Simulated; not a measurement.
## Effect of Li interstitial (started 2.48 Å from the nearest host atom), symmetric start on CdSe

Take a 24-atom supercell of CdSe in the zinc blende structure (space group F-43m, No. 216; a = 6.0820 Å) at its relaxed geometry as the base.

One thing is altered: a neutral Li interstitial (started 2.48 Å from the nearest host atom), symmetric start, atoms relaxed at fixed cell.

Level of theory: PBEsol (PAW; 420 eV plane waves; spin-orbit coupling left out), earlier PAW set. k-mesh 4×3×4 (Γ-centred); smearing 0.01 eV (Fermi–Dirac).

- Pressure = 1.3 GPa (base 0.0 GPa)
- Gap of the supercell = zero (base 0.48 eV)
- Total moment of the cell = 0.0 μB
- Largest displacement of a host atom from its site in the perfect cell = 0.10 Å
- Final site of the added atom = 4 Se at 2.57–2.60 Å (tetrahedral)

The cell is small, so the values are those of an ordered compound at a high defect concentration; dilute-limit values will differ. The mesh was chosen for an insulator and is coarse for the gapless case. The defect started on the symmetric site and kept its symmetry, so it may sit on a saddle. Seeded moments were not kept for Li interstitial (started 2.48 Å from the nearest host atom). The defect cell is spin-polarised and ends with 0.0 μB.
